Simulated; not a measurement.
# Pressure series in ZrO2

Take ZrO$_{2}$ (space group P4_2/nmc, No. 137) as the base.

```xyz
6
Lattice="3.5844 0.0000 0.0000 0.0000 3.5844 0.0000 0.0000 0.0000 5.1771" Properties=species:S:1:pos:R:3 pbc="T T T"
Zr     0.0000     0.0000     0.0000
Zr     1.7922     1.7922     2.5886
O      0.0000     1.7922     1.0430
O      0.0000     1.7922     3.6316
O      1.7922     0.0000     1.5455
O      1.7922     0.0000     4.1341
```

Cell and atoms are relaxed at each pressure.

The values are results of PBEsol/PAW, no spin-orbit coupling, not measurements.

Notes on the quantities. enthalpy: H = E + PV relative to the base's energy.

```tsv
case	lattice parameter a	enthalpy	width of the top valence band	electron mass	band gap
base	3.584 Å	–	0.92 eV	2.1 mₑ along c, 0.57 mₑ across (at Γ)	4.00 eV
pressure −1 GPa	3.589 Å	-0.07 eV/atom	0.92 eV	2.1 mₑ along c, 0.57 mₑ across (at Γ)	3.99 eV
pressure 2.1 GPa	3.574 Å	+0.14 eV/atom	0.94 eV	2.1 mₑ along c, 0.57 mₑ across (at Γ)	4.00 eV
pressure 4.5 GPa	3.563 Å	+0.31 eV/atom	0.98 eV	2.1 mₑ along c, 0.56 mₑ across (at Γ)	4.00 eV
pressure 9 GPa	3.544 Å	+0.61 eV/atom	1.07 eV	2.0 mₑ along c, 0.55 mₑ across (at Γ)	3.97 eV
pressure 15 GPa	3.520 Å	+1.00 eV/atom	1.19 eV	2.0 mₑ along c, 0.53 mₑ across (at Γ)	3.94 eV
pressure 22.5 GPa	3.493 Å	+1.48 eV/atom	1.37 eV	1.9 mₑ along c, 0.52 mₑ across (at Γ)	3.85 eV
pressure 30 GPa	3.468 Å	+1.95 eV/atom	1.56 eV	1.9 mₑ along c, 0.50 mₑ across (at Γ)	3.73 eV
```

Load acts through the strain it causes; cell and atoms are relaxed under it. Masses are band curvatures over ±0.01 Å⁻¹ around the edge. No phonon test of stability was made. Competing high-pressure phases were not computed. This is not the structure that ZrO2 has at room temperature and ambient pressure.
